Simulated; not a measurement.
We look at the reaction energy. Reaction: HgF4 (P4/mmm) → HgF2 (gas) + F2 (gas). The sign is products less reactants.

HgF4 (P4/mmm), 5 atoms in the cell; this is a structure built by hand that this text hasn't matched to a measured one, k-point mesh 10×6×6 on the run's own vectors.
```yaml
crystal:
  lattice:
    - [0.00000, 0.00000, 4.98154]
    - [5.74862, 0.00000, 0.00000]
    - [0.00000, 5.74862, 0.00000]
  atoms:
    - { symbol: Hg, position: [0.00000, 0.00000, 0.00000] }
    - { symbol: F, position: [0.00000, 0.23630, 0.23630] }
    - { symbol: F, position: [0.00000, 0.76370, 0.23630] }
    - { symbol: F, position: [0.00000, 0.23630, 0.76370] }
    - { symbol: F, position: [0.00000, 0.76370, 0.76370] }
```

An isolated HgF2 molecule (singlet) in a box of 15 × 11 × 12 Å.
```xyz
3

Hg     0.0000     0.0000     0.0000
F      1.9368     0.0000     0.0000
F     -1.9368     0.0000     0.0000
```

An isolated F2 molecule (singlet) in a box of 11 × 11 × 13 Å.

Plane-wave PAW calculations with the program, its default PAW set, cutoff 420 eV, 500 eV for r2SCAN. The structures are at rest with PBE+D3(BJ); other levels are single points on them. HSE06 runs on coarser k-point meshes, mended by the PBE difference between the two meshes. Neutral cells; Fermi-Dirac smearing of at most 0.05 eV in the solids, energies taken to zero width. The lattices are those relaxed with PBE+D3(BJ), so at other levels the solids can be strained, which adds to the spread. A dispersion term (D3(BJ), or D4 for r2SCAN) was computed beside these levels and is taken off wherever the name lacks it. Nuclei at rest; no vibrational terms. The structures are the rest points that the relaxations reached, not proven lowest. Spin-orbit coupling is left out.

Question: What value does PBE give?

Answer: 0.86 eV, for HgF4 (P4/mmm) → HgF2 (gas) + F2 (gas).

Question: How does the value move with the functional?

Answer: 
```csv
Level,value (eV),less PBE
r2SCAN,1.10,0.24
r2SCAN+D4,1.18,0.32
HSE06,0.41,-0.45
```

The levels shown span 0.77 eV, from HSE06 (0.41) to r2SCAN+D4 (1.18).
